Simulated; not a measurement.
# A computed series for AlRu: response to strain

Take AlRu in the CsCl type structure (space group Pm-3m, No. 221; relaxed with 0.1 eV smearing) as the base.

```yaml
crystal:
  lattice:
    - [2.98315, 0.00000, 0.00000]
    - [0.00000, 2.98315, 0.00000]
    - [0.00000, 0.00000, 2.98315]
  atoms:
    - { symbol: Al, position: [0.50000, 0.50000, 0.50000] }
    - { symbol: Ru, position: [0.00000, 0.00000, 0.00000] }
```

Strains are applied to the cell and any free atomic positions relax.

Method: r2SCAN, no spin-orbit coupling.

Candidates:
(a) isotropic strain −3.00 %
(b) isotropic strain −1.50 %
(c) isotropic strain −0.50 %
(d) isotropic strain −2.50 %
(e) isotropic strain −1.00 %

Notes on the quantities. energy relative to the base: free energy F.

Problem. Order them by energy relative to the base, highest first.

Solution. (a) isotropic strain −3.00 % (+82 meV/atom), (d) isotropic strain −2.50 % (+56 meV/atom), (b) isotropic strain −1.50 % (+19 meV/atom), (e) isotropic strain −1.00 % (+8.5 meV/atom), (c) isotropic strain −0.50 % (+2.1 meV/atom)

No phonon test of stability was made. The final runs are not spin-polarised.
